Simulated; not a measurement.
Starting geometry of a relaxation of a model of amorphous Si39N60 on 4H silicon carbide (0001), as a machine-learned potential (CHGNet) left it. It is a model cell: composition and starting density were chosen by hand.

```xyz
195
Lattice="9.2823 0.0000 0.0000 0.0000 10.7182 0.0000 0.0000 0.0000 21.6992" Properties=species:S:1:pos:R:3 pbc="T T T"
C      9.0750     1.7631     0.3653
C      1.2973     4.3666     0.2468
C      9.1544     7.0310     0.2532
C      1.4786     9.7434     0.5078
C      2.8580     1.7163     0.0960
C      4.3431     4.2832     0.2703
C      3.0107     7.0488     0.0756
C      4.5950     9.7845     0.4377
C      6.0567     1.7278     0.2851
C      7.5088     4.4600     0.6116
C      6.0943     7.0395     0.1183
C      7.7475     9.8050     0.1762
C      9.2342    10.6845     2.8462
C      1.4932     2.6356     2.8260
C      9.2276     5.3301     2.8718
C      1.5060     7.9724     2.7627
C      3.0620     0.0024     2.8029
C      4.5676     2.6263     2.8449
C      2.9909     5.3167     2.7917
C      4.5620     7.9655     2.7408
C      6.1665    10.6790     2.7854
C      7.6680     2.6030     2.9295
C      6.0426     5.3203     2.8151
C      7.6730     8.0026     2.7818
C      1.5685     0.8948     5.3791
C      0.0159     3.5446     5.3539
C      1.5356     6.2724     5.3715
C      0.0088     8.9154     5.3352
C      4.6381     0.8941     5.3899
C      3.0976     3.5803     5.3933
C      4.6088     6.2548     5.3726
C      3.0597     8.9371     5.3347
C      7.7565     0.8374     5.3773
C      6.1742     3.5596     5.4109
C      7.6747     6.2227     5.3057
C      6.1360     8.9214     5.2875
C      0.1274    10.7033     7.9376
C      1.6072     2.7087     7.9465
C      9.2277     5.3535     7.7921
C      1.5201     8.0644     8.0229
C      3.1404     0.0004     7.9544
C      4.6861     2.7502     8.0102
C      3.0651     5.4336     7.9412
C      4.5849     8.0996     7.8939
C      6.2641    10.7150     7.8705
C      7.8176     2.6046     7.8335
C      6.1603     5.3563     7.9833
C      7.6988     8.0421     7.7313
Si     9.2510    10.6332     0.9368
Si     1.3947     2.6421     0.9568
Si     9.0692     5.2767     0.9712
Si     1.3925     7.9883     0.8417
Si     3.0234    10.6218     0.8501
Si     4.5146     2.5322     0.9520
Si     2.8774     5.2174     0.9054
Si     4.5765     8.0422     0.8276
Si     6.1424    10.6399     0.8366
Si     7.4614     2.7133     1.0599
Si     5.9229     5.1947     0.9078
Si     7.7223     8.0659     0.9014
Si     1.5211     0.8422     3.4712
Si     9.2303     3.5366     3.4750
Si     1.4810     6.2351     3.4684
Si     9.2573     8.8851     3.4278
Si     4.6204     0.8364     3.4662
Si     3.0415     3.5418     3.4833
Si     4.5351     6.2216     3.4608
Si     3.0360     8.9176     3.4000
Si     7.6912     0.8124     3.4901
Si     6.1085     3.5443     3.5126
Si     7.6283     6.1974     3.4061
Si     6.1044     8.8973     3.3829
Si     0.0485    10.6946     6.0258
Si     1.5617     2.6766     6.0377
Si     9.2471     5.3535     5.9241
Si     1.5404     8.0549     6.0501
Si     3.1012    10.7104     6.0407
Si     4.6399     2.6843     6.0841
Si     3.0723     5.3752     6.0247
Si     4.5971     8.0557     5.9790
Si     6.1872    10.6941     5.9853
Si     7.7529     2.6341     5.9699
Si     6.1524     5.3513     6.0401
Si     7.7014     8.0300     5.8760
Si     0.0974     1.7642     8.5951
Si     1.4897     4.5218     8.4742
Si     9.1864     7.1407     8.4141
Si     1.6480     9.8213     8.7214
Si     3.1628     1.7960     8.5734
Si     4.5695     4.5662     8.6560
Si     3.0767     7.2146     8.5836
Si     4.7203     9.8874     8.5599
Si     6.2813     1.7913     8.5193
Si     7.7369     4.3513     8.4372
Si     6.1525     7.2006     8.4212
Si     7.8604     9.7873     8.4220
Si     8.3470    10.0591    19.9930
Si     6.3971     9.0739    10.7538
Si     1.4222     1.4089    19.1069
Si     2.6599     5.4517    11.0417
Si     0.0490     8.0876    17.9325
Si     3.6668     9.6490    14.6104
Si     7.6541     1.7790    14.1811
Si     4.9133     1.0373    10.8817
Si     8.9678     5.3387    10.7081
Si     0.4035     4.1121    15.4122
Si     6.0410     0.1032    17.9952
Si     6.8913     4.1478    15.7449
Si     8.4032     9.9914    15.7314
Si     2.9749     4.6178    14.0170
Si     1.0542     4.3299    20.0441
Si     4.5941     7.1770    14.0003
Si     8.6912     8.3095    11.2572
Si     8.2394     6.7235    15.3730
Si     8.6211     3.8150    18.3512
Si     0.5109     1.3189    13.6671
Si     3.1319     7.9039    17.1888
Si     5.7457     2.9745    18.0448
Si     6.9747     9.2916    13.8449
Si     2.3209     8.5479    11.7558
Si     7.7976     2.5321    11.1411
Si     0.6653     6.3228    13.1449
Si     1.7032     0.9499    10.9500
Si     2.7662     6.3454    19.0445
Si     8.3322     6.7886    20.2302
Si     3.7606     3.5627    20.2802
Si     3.5427     1.6422    16.5376
Si     3.4427     1.5910    13.4108
Si     1.5609    10.3928    16.4208
Si     5.4994     2.8693    13.1943
Si     6.9279     5.3166    12.9648
Si     4.8779     6.5071    11.0309
Si     4.1347     5.0633    16.4723
Si     6.5763     8.2318    16.7611
Si     6.7816     1.9711    20.1662
N      6.3673     1.7955    10.2626
N      8.0108     8.3847    14.8615
N      6.6169     3.7506    12.2789
N      3.2777     1.5763    10.3210
N      5.2248     3.0107    19.6654
N      7.9615     7.1346    17.0830
N      8.9454     5.2676    19.4419
N      8.5619     8.3410    19.4423
N      0.7632     3.0223    18.9180
N      0.7681     7.9492    12.3463
N      2.1282     5.4130    12.7218
N      1.8307     9.8648    10.6183
N      8.8528     6.9690    10.1050
N      1.6918     7.4608    18.1294
N      7.3242     2.7945    18.6429
N      1.3251     4.8399    10.2174
N      3.1719     7.1574    20.5091
N      2.8154     9.1295    16.0327
N      0.2470     9.4941    16.9997
N      1.9125     1.2576    12.6744
N      6.9493     9.8780    16.9038
N      3.1248     3.5227    16.3502
N      4.9450     1.2706    12.5868
N      2.1103     3.8843    15.3772
N      5.0354    10.0610    10.3737
N      2.2350     0.9418    17.4626
N      8.0086     4.0604    10.1360
N      3.9345     5.7593    14.8645
N      6.3964     2.7705    14.7594
N      7.3458     0.1046    14.5475
N      7.0675     5.5292    14.7120
N      3.7368     6.3096    17.5574
N      0.5020     0.1455    19.6322
N      5.6246     4.3112    16.9296
N      6.8809     0.2977    19.4890
N      4.8441     8.5371    17.9594
N      5.4846     6.4130    12.6655
N      0.2249     1.7237    10.3288
N      3.1205     7.2074    10.7236
N      3.5713     0.7162    14.9383
N      3.3589     8.5962    13.2029
N      2.7458     2.0165    20.4111
N      4.7519     9.6448    18.4849
N      2.6833     4.7059    19.5272
N      0.6421     0.1162    14.9878
N      8.3858     2.1550    21.0495
N      7.9760     9.5077    10.1277
N      7.2071     8.7746    12.2540
N      0.4413     5.9214    14.8421
N      8.3266     1.5546    12.5762
N      4.2694     4.9562    10.4644
N      5.3244     8.8830    14.6005
N      3.8483     3.2846    13.4459
N      9.1792     2.7130    14.5327
N      8.4692     4.1825    16.6404
N      8.5287     5.6994    12.3516
N      5.9484     7.4724    10.1457
N      5.2883     7.7508    15.5543
N      5.1219     1.4799    17.3113
N      6.6201     6.9134    20.6472
```

These are PBE, scalar-relativistic without spin-orbit coupling (plane waves to 420 eV, PAW) values and carry that method's errors. Sampling: a 2×1×1 Γ-centred mesh; Fermi-Dirac width 0.05 eV; no spin polarisation. The cell may change along c alone.

Cut-offs for bonds: C-C 1.78 Å, C-Si 2.19 Å, C-N 1.76 Å, Si-Si 2.60 Å, Si-N 2.20 Å, N-N 1.70 Å. Two cations that share two anions don't count as bonded, nor two that share one unless they lie closer than C-C 1.63 Å, C-Si 2.00 Å, Si-Si 2.38 Å.

**Question.** What does the relaxation do?

**Answer.** The energy falls by 28 meV/atom in 25 steps, and the largest force component goes from 2.85 to 0.020 eV/Å. The run converged. The volume changes by -0.6 %, to 2146.7 Å³ (the energy change holds a step of up to some meV/atom where a fresh plane-wave basis is taken at the new cell). Stress components of up to 3.0 GPa stay. Mean coordination at one set of cut-offs (metal atoms count anions alone where O, N, F or Cl are present; crystal and film together): C 3.94 to 3.94, Si 4.06 to 4.05, N 2.97 to 2.98. A later run seeded with moments kept them and lay lower, so this end isn't the lowest state found.

**Question.** How do the atoms move (Å, apart from the cell's own change and a common shift)?

**Answer.** 
```tsv
atom	dx	dy	dz
Si112	0.75	-0.53	0.39
C1	0.37	-0.41	-0.72
N176	-0.17	0.78	-0.29
N168	-0.07	0.42	0.50
N195	0.00	-0.30	-0.04
Si134	-0.07	0.04	0.27
N181	-0.05	-0.07	0.27
N178	-0.16	0.18	-0.11
N163	0.18	-0.16	0.07
N147	-0.17	0.06	-0.15
N166	-0.12	0.20	-0.01
Si99	0.17	0.15	0.00
Si120	-0.06	0.19	-0.06
N193	0.13	0.08	0.14
Si50	0.10	-0.13	-0.10
Si49	0.10	-0.15	0.05
N154	0.02	0.15	0.09
C8	0.08	-0.09	-0.13
N189	-0.01	-0.07	0.16
C11	0.16	0.06	0.01
N171	-0.12	0.13	0.01
N142	0.14	0.09	-0.03
N187	-0.05	-0.13	-0.10
N191	0.12	-0.10	0.05
C10	-0.01	-0.01	-0.16
Si97	-0.12	0.01	0.10
N146	0.08	0.12	0.07
C4	0.08	-0.10	-0.09
Si53	0.09	-0.08	-0.10
Si131	0.09	-0.05	-0.12
C5	0.14	-0.05	0.05
Si114	0.04	0.14	0.06
Si133	-0.01	-0.12	0.09
N159	0.01	0.11	0.09
N164	-0.04	0.13	-0.01
N169	0.07	0.09	0.08
N152	-0.13	0.01	-0.03
N177	0.02	0.13	-0.01
N141	0.03	0.11	0.06
Si102	0.00	0.00	-0.12
Si117	0.06	-0.01	-0.11
N137	0.08	0.09	-0.02
N172	0.08	-0.08	0.01
Si52	0.04	-0.11	-0.01
N190	-0.05	0.10	-0.03
N149	0.03	0.10	-0.05
N153	-0.01	-0.03	-0.11
Si101	0.04	0.10	0.00
Si103	-0.08	0.05	0.06
N143	0.02	0.10	0.04
Si122	0.05	0.09	0.03
Si108	-0.03	0.10	0.01
Si88	-0.08	-0.01	-0.07
Si129	0.06	0.02	-0.08
Si135	-0.05	0.08	0.03
Si115	0.02	0.09	-0.03
N185	-0.05	0.06	0.06
Si111	0.10	0.02	0.00
N155	-0.05	0.07	-0.04
Si118	0.08	0.06	0.00
N165	-0.05	0.05	0.06
N179	0.07	0.05	-0.02
N150	0.09	0.02	0.01
N175	-0.08	0.03	0.04
N194	0.04	0.08	0.02
C14	-0.04	-0.06	-0.06
N156	-0.01	0.02	0.09
Si126	0.06	0.06	-0.02
Si56	-0.01	-0.09	0.00
C12	0.04	0.00	0.08
N157	0.05	-0.07	0.01
Si130	-0.06	0.06	-0.01
N170	0.01	0.08	0.03
Si59	0.00	0.02	-0.08
Si124	-0.03	0.06	-0.05
C22	0.01	-0.01	-0.08
C37	-0.06	-0.01	-0.05
N184	-0.06	0.05	0.02
N182	-0.08	0.01	0.01
C17	0.00	-0.07	-0.04
C2	-0.02	-0.08	0.00
N192	0.06	-0.03	0.04
N144	0.03	0.07	-0.03
C27	-0.05	-0.06	0.01
Si119	-0.05	0.04	0.04
C15	-0.05	-0.05	-0.03
Si125	0.07	0.01	0.00
Si107	-0.02	0.06	0.03
Si123	-0.05	0.04	-0.02
N186	0.01	0.06	-0.04
C7	0.03	-0.02	0.06
N188	-0.07	-0.01	-0.02
N140	0.04	0.05	-0.02
Si58	-0.03	0.03	-0.05
N183	-0.05	-0.01	0.04
N160	-0.06	-0.01	-0.04
Si105	0.06	-0.01	0.02
Si78	-0.03	-0.03	-0.05
Si70	-0.02	-0.03	-0.06
N173	-0.06	0.00	-0.03
Si85	-0.05	-0.01	-0.04
N151	0.05	-0.03	0.04
Si60	0.01	-0.04	0.05
Si76	-0.03	-0.05	-0.02
Si98	-0.05	0.00	0.04
Si66	-0.04	-0.04	-0.03
Si63	-0.04	-0.05	0.00
Si75	-0.03	-0.05	0.03
Si77	-0.02	-0.05	-0.03
Si91	-0.01	-0.05	0.04
C30	-0.04	-0.04	-0.02
C42	-0.03	-0.05	-0.03
C43	-0.02	-0.06	0.00
C41	-0.03	-0.03	-0.04
Si110	0.03	0.02	0.05
C31	-0.04	-0.04	0.01
Si73	-0.04	-0.02	-0.04
Si84	-0.03	-0.04	0.03
Si79	-0.04	-0.04	0.00
Si132	0.02	0.04	0.04
Si68	-0.01	-0.06	-0.01
Si113	-0.05	0.03	0.01
C34	-0.02	-0.03	-0.04
C32	-0.02	-0.05	-0.01
Si74	-0.03	-0.04	-0.02
C28	-0.04	-0.04	0.02
C36	-0.02	-0.03	0.04
C16	-0.03	-0.04	0.02
Si100	0.02	0.03	0.04
C24	0.00	-0.02	0.05
Si83	-0.03	-0.04	-0.01
Si80	-0.03	-0.04	0.01
Si87	-0.03	-0.03	0.03
C46	-0.05	0.00	0.00
Si86	-0.01	-0.04	0.03
C23	-0.02	-0.02	-0.04
N174	0.01	0.04	-0.03
C44	-0.01	-0.05	0.02
C26	-0.04	-0.03	-0.01
Si128	-0.04	-0.03	0.00
Si89	-0.03	-0.03	-0.03
N138	-0.02	-0.01	-0.04
Si90	-0.01	-0.04	0.02
C25	-0.02	-0.04	-0.02
C38	-0.03	-0.03	-0.02
Si96	-0.05	-0.01	0.01
N180	-0.05	0.00	-0.02
C35	-0.03	-0.04	0.02
C40	-0.02	-0.04	-0.01
Si95	0.01	-0.03	0.04
Si92	-0.03	-0.03	-0.01
Si62	-0.01	-0.04	-0.02
C33	-0.03	-0.02	-0.03
Si94	-0.01	0.00	0.05
Si51	0.00	-0.04	-0.03
C19	-0.03	-0.03	0.02
N148	0.00	-0.01	0.04
C29	-0.02	-0.04	-0.01
Si82	-0.03	-0.03	-0.01
C39	-0.01	-0.03	0.03
C18	-0.02	-0.04	-0.01
N139	-0.03	0.00	-0.03
Si64	-0.01	-0.03	0.03
C45	-0.04	-0.02	-0.01
C20	0.02	-0.03	0.02
Si104	-0.03	-0.01	0.02
Si65	-0.02	-0.03	-0.01
Si127	0.03	0.03	0.00
Si109	0.03	0.03	0.01
Si121	0.01	-0.04	0.00
Si72	0.00	-0.02	0.03
Si69	-0.01	-0.01	-0.04
Si67	-0.01	-0.04	-0.01
N162	0.03	0.02	0.03
N167	-0.02	-0.02	-0.03
C3	0.00	-0.04	0.01
C9	-0.01	0.01	0.04
N145	0.00	0.03	-0.02
Si61	0.01	-0.03	-0.02
N161	0.00	0.01	0.03
Si93	-0.03	-0.02	0.00
C48	-0.01	-0.02	0.02
N158	0.01	0.02	0.02
Si71	-0.01	-0.03	0.01
C21	-0.02	-0.03	0.00
Si81	-0.01	-0.02	-0.01
C47	-0.01	-0.03	0.01
Si55	-0.02	-0.02	0.00
C13	0.01	-0.02	-0.01
N136	-0.02	-0.01	0.01
Si116	-0.01	0.01	0.01
Si106	0.00	0.01	0.00
C6	0.00	0.01	0.01
Si57	0.01	0.01	0.00
Si54	-0.01	0.00	0.00
```
